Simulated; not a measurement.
We consider fluorite PtAl2, described by LDA (PAW).

Run with plane-wave cutoff 520 eV, 20×20×20 k mesh, Fermi–Dirac smearing of the program's default width, scalar-relativistic PAW data made under PBE.

Computed at the level's own relaxed cell.

```
CELL_PARAMETERS angstrom
      0.00000     2.92663     2.92663
      2.92663     0.00000     2.92663
      2.92663     2.92663     0.00000
ATOMIC_POSITIONS crystal
  Al 0.25000 0.25000 0.25000
  Al 0.75000 0.75000 0.75000
  Pt 0.00000 0.00000 0.00000
```

Question: Give the elastic tensor (Voigt notation, GPa, ions relaxed, in the Cartesian axes of the cell as printed).

Answer: 
```
  194.1   121.2   121.2     0.0     0.0     0.0
  121.2   194.1   121.2     0.0     0.0     0.0
  121.2   121.2   194.1     0.0     0.0     0.0
    0.0     0.0     0.0    48.7     0.0     0.0
    0.0     0.0     0.0     0.0    48.7     0.0
    0.0     0.0     0.0     0.0     0.0    48.7
```

Spin–orbit coupling is not included.

The computed numbers hold no vibrational or temperature effects.

The program is an electronic-structure code.
